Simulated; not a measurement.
Reference: AlP (F-43m), PBE with spin-orbit coupling, rigid bands (plane waves, PAW); axes and stresses refer to this cell.

```xyz
2
Lattice="0.0000 2.7352 2.7352 2.7352 0.0000 2.7352 2.7352 2.7352 0.0000" Properties=species:S:1:pos:R:3 pbc="T T T"
Al     0.0000     0.0000     0.0000
P      1.3676     1.3676     1.3676
```

The hole conductivity mass is 0.70 mₑ and the Seebeck coefficient, n-type 1e19 cm⁻³ is -266 μV/K. The electron conductivity mass is 0.34 mₑ.

```csv
Change,hole conductivity mass,"Seebeck coefficient, n-type 1e19 cm⁻³",electron conductivity mass
biaxial stress in (111) of -2.8 GPa (compression positive),___,-270 μV/K,___
biaxial stress in (111) of 4.2 GPa (compression positive),0.60 mₑ,___,0.33 mₑ
hydrostatic pressure of 1.4 GPa (compression positive),0.70 mₑ,-264 μV/K,0.34 mₑ
uniaxial stress along [001] of -7 GPa (compression positive),0.48 mₑ,-242 μV/K,0.37 mₑ
uniaxial stress along [110] of -4.2 GPa (compression positive),___,-195 μV/K,0.36 mₑ
uniaxial stress along [111] of -4.2 GPa (compression positive),0.61 mₑ,-271 μV/K,0.35 mₑ
```

Task: What belongs in the gaps?

Result: 
- biaxial stress in (111) of -2.8 GPa (compression positive), hole conductivity mass: 0.50 mₑ
- biaxial stress in (111) of -2.8 GPa (compression positive), electron conductivity mass: 0.35 mₑ
- biaxial stress in (111) of 4.2 GPa (compression positive), Seebeck coefficient, n-type 1e19 cm⁻³: -267 μV/K
- uniaxial stress along [110] of -4.2 GPa (compression positive), hole conductivity mass: 0.66 mₑ

Masses are for dilute carriers at 300 K, harmonic means over directions unless an axis is named. Seebeck coefficients are for the stated density at 300 K, with one relaxation time for all states and whether or not that doping can be reached. Stresses and pressures are the targets of the relaxation.  The structure type is held under load, also where the real crystal would transform.
